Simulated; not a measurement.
BeS, alloy series

Take BeS in the zinc blende structure (space group F-43m, No. 216; a = 4.869 Å) as the base.

The other end (x = 1) is BePd in the zinc blende structure (space group F-43m, No. 216; a hypothetical phase, not in the database extracts checked): 15.23 Å³/atom, gap zero; this end may not be an ambient phase.

Pd replaces a fraction x of S; each row is one arrangement (x, atoms in the cell, starting space group or random), fully relaxed.

Computed with Kohn–Sham DFT with the r2SCAN functional, run with PAW and 500 eV plane waves, spin-orbit coupling left out.

Notes on the quantities. mixing energy: to 0.01 eV only: unlike meshes or grids; against an end that may be hypothetical; deviation of the volume from the linear: Vegard-type) interpolation.

```json
[
 {"case": "base", "mixing energy": "–", "shortest interatomic distance": "2.108 Å", "density": "2.36 g/cm³", "deviation of the volume from the linear": "–"},
 {"case": "x(Pd) = 0.5, 4 atoms, P-4m2", "mixing energy": "+0.17 eV/atom", "shortest interatomic distance": "2.083 Å", "density": "4.29 g/cm³", "deviation of the volume from the linear": "+2.2 %"},
 {"case": "x(Pd) = 0.667, 6 atoms, P3m1", "mixing energy": "+0.04 eV/atom", "shortest interatomic distance": "1.991 Å", "density": "5.23 g/cm³", "deviation of the volume from the linear": "-3.9 %"},
 {"case": "x(Pd) = 0.667, 6 atoms, Imm2", "mixing energy": "-0.02 eV/atom", "shortest interatomic distance": "2.104 Å", "density": "5.92 g/cm³", "deviation of the volume from the linear": "-15.0 %"},
 {"case": "x(Pd) = 0.75, 8 atoms, Pmm2", "mixing energy": "-0.01 eV/atom", "shortest interatomic distance": "2.034 Å", "density": "5.64 g/cm³", "deviation of the volume from the linear": "-5.2 %"},
 {"case": "x(Pd) = 0.75, 8 atoms, I-42m", "mixing energy": "+0.15 eV/atom", "shortest interatomic distance": "2.034 Å", "density": "5.26 g/cm³", "deviation of the volume from the linear": "+1.7 %"}
]
```

These are small ordered cells, not random alloys; other orderings at the same x differ. Stability against distortions was not tested. The final runs are not spin-polarised. Under x(Pd) = 0.667, 6 atoms, P3m1 and x(Pd) = 0.75, 8 atoms, Pmm2 the cell changed shape so far that it is another structure. The zero or small gap of Be2PdS can change with the level of theory.
